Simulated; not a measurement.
Starting structure for F on monolayer 1H MoS2, one in a 3x3 cell, started at the site 'bridge S-S (span 3.2 Å)'.

```yaml
crystal:
  lattice:
    - [9.55396, 0.00000, 0.00000]
    - [-4.77698, 8.27397, 0.00000]
    - [0.00000, 0.00000, 22.50000]
  atoms:
    - { symbol: Mo, position: [0.11111, 0.22222, 0.50000] }
    - { symbol: Mo, position: [0.11111, 0.55556, 0.50000] }
    - { symbol: Mo, position: [0.11111, 0.88889, 0.50000] }
    - { symbol: Mo, position: [0.44444, 0.22222, 0.50000] }
    - { symbol: Mo, position: [0.44444, 0.55556, 0.50000] }
    - { symbol: Mo, position: [0.44444, 0.88889, 0.50000] }
    - { symbol: Mo, position: [0.77778, 0.22222, 0.50000] }
    - { symbol: Mo, position: [0.77778, 0.55556, 0.50000] }
    - { symbol: Mo, position: [0.77778, 0.88889, 0.50000] }
    - { symbol: S, position: [0.22222, 0.11111, 0.56945] }
    - { symbol: S, position: [0.22222, 0.44444, 0.56945] }
    - { symbol: S, position: [0.22222, 0.77778, 0.56945] }
    - { symbol: S, position: [0.55556, 0.11111, 0.56945] }
    - { symbol: S, position: [0.55556, 0.44444, 0.56945] }
    - { symbol: S, position: [0.55556, 0.77778, 0.56945] }
    - { symbol: S, position: [0.88889, 0.11111, 0.56945] }
    - { symbol: S, position: [0.88889, 0.44444, 0.56945] }
    - { symbol: S, position: [0.88889, 0.77778, 0.56945] }
    - { symbol: S, position: [0.22222, 0.11111, 0.43055] }
    - { symbol: S, position: [0.22222, 0.44444, 0.43055] }
    - { symbol: S, position: [0.22222, 0.77778, 0.43055] }
    - { symbol: S, position: [0.55556, 0.11111, 0.43055] }
    - { symbol: S, position: [0.55556, 0.44444, 0.43055] }
    - { symbol: S, position: [0.55556, 0.77778, 0.43055] }
    - { symbol: S, position: [0.88889, 0.11111, 0.43055] }
    - { symbol: S, position: [0.88889, 0.44444, 0.43055] }
    - { symbol: S, position: [0.88889, 0.77778, 0.43055] }
    - { symbol: F, position: [0.05556, 0.27778, 0.60412] }
```

All values below come from PBE (plane waves to 420 eV, PAW).

Slab: 28 atoms; k 2x2x1, smearing 0.01 eV, dipole-corrected; 1 atoms held, the rest relaxed; no symmetry held; spin-polarised, no spin-orbit, no U, no dispersion correction. Held atoms (counted from 1): 5.

Task: Which atoms move most when this structure relaxes, how far, and what energy is gained?

Result: the energy falls by 2.85 eV. At the end it is bonded to S. In PBE it is, or lies within 0.03 eV of, the lowest of the starts that converged. Moves over a fifth of the largest (Å, atoms counted from 1):

| atom | Δx | Δy | Δz |
|---|---|---|---|
| F28 | 0.30 | 1.10 | 0.96 |

Path of the relaxation:

```csv
step,E − E_final (eV),largest force component (eV/Å)
1,2.852,6.171
3,1.055,2.312
5,0.531,0.553
7,0.382,0.546
9,0.141,0.508
11,0.015,0.350
13,0.002,0.077
15,0.000,0.016
```
